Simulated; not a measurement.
Defect migration in monoclinic ZrO2 strained by -1.5 % along x and y, z held: interstitial H, charge state -1. Level of theory: PBE, PAW (plane waves to 420 eV).

Cell of 96 host sites held at the strained lattice (strain from the relaxed PBE one, atoms relaxed); the Γ point alone; Fermi-Dirac width 0.01 eV, spin-restricted; finite-size errors left in. No zero-point or tunnelling terms. The charge state is imposed; whether it is stable for some Fermi level was not computed. Sites that were not tried may lie lower. At one site or more, about 1.0 electron(s) of the cell lie at energies of the host's conduction band, so they may not be on the defect. On the k-point mesh the defect's levels are only partly filled at one site or more.

Barriers: single points on a 2×2×2 k-point mesh shifted by half a step at the bands' geometries.

The step: a concerted move, in which H travels most. Atoms about the jump, Cartesian Å from the middle of the jump, before and after:

```tsv
atom	x0	y0	z0	x1	y1	z1
H1	-1.31	-0.29	-0.72	1.31	0.29	0.72
Zr2	-1.69	-0.22	1.43	-1.68	-0.21	1.58
Zr3	1.68	0.21	-1.58	1.69	0.22	-1.43
O4	0.45	1.65	-0.82	0.53	1.80	-0.87
O5	-0.53	-1.80	0.87	-0.45	-1.65	0.82
O6	0.03	0.87	1.80	-0.19	1.10	2.06
O7	0.19	-1.10	-2.06	-0.03	-0.87	-1.80
O8	2.29	-1.26	-0.14	2.37	-1.36	-0.16
O9	-2.37	1.36	0.16	-2.29	1.26	0.14
Zr10	1.23	2.35	1.09	1.22	2.23	1.07
Zr11	-1.22	-2.23	-1.07	-1.23	-2.35	-1.09
O12	2.81	1.25	0.11	3.04	1.33	0.05
O13	-3.04	-1.33	-0.05	-2.81	-1.25	-0.11
```

Give the saddle-point geometry and the barrier.


```tsv
atom	x	y	z
H1	0.00	0.00	0.00
Zr2	-1.49	-0.20	1.44
Zr3	1.49	0.20	-1.44
O4	0.62	1.98	-0.97
O5	-0.61	-1.98	0.96
O6	-0.01	1.09	2.02
O7	0.00	-1.08	-2.02
O8	2.30	-1.28	-0.08
O9	-2.30	1.28	0.08
Zr10	1.23	2.40	1.12
Zr11	-1.23	-2.40	-1.12
O12	2.77	1.25	0.18
O13	-2.77	-1.25	-0.18
```
It lies 0.48 eV above the start and 0.48 eV above the end. The saddle point's order was not checked, and it lies on a symmetry element of the cell, where a band can be held.
